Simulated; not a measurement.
```
CELL_PARAMETERS angstrom
      3.20589     0.00000     0.00000
     -1.60294     2.77638     0.00000
      0.00000     0.00000    26.41371
ATOMIC_POSITIONS crystal
  B  0.00000 0.00000 0.00018
  P  0.00000 0.00000 0.07553
  B  0.66667 0.33333 0.10061
  P  0.66667 0.33333 0.17506
  B  0.33333 0.66667 0.19996
  P  0.33333 0.66667 0.27445
  B  0.00000 0.00000 0.29940
  P  0.00000 0.00000 0.37475
  B  0.33333 0.66667 0.39983
  P  0.33333 0.66667 0.47423
  B  0.66667 0.33333 0.49922
  P  0.66667 0.33333 0.57450
  B  0.33333 0.66667 0.59971
  P  0.33333 0.66667 0.67488
  B  0.66667 0.33333 0.70011
  P  0.66667 0.33333 0.77530
  B  0.33333 0.66667 0.80049
  P  0.33333 0.66667 0.87573
  B  0.66667 0.33333 0.90083
  P  0.66667 0.33333 0.97524
```

Level of theory: PBE (plane waves to 420 eV, PAW). Scalar-relativistic, without spin–orbit coupling; PBE gaps are too small against experiment. Its k-point mesh 9×9×2, Fermi–Dirac width 0.01 eV.

Which polytype is this, and how does it compare with the cubic form?

BP 10H (hcchchhhhc), stacking ACBABCBCBC, hexagonality 60 %, space group P3m1 (a stacking that need not occur in nature); +4.5 meV/atom against 3C, layer spacing over a = 0.8239 (ideal 0.8165).
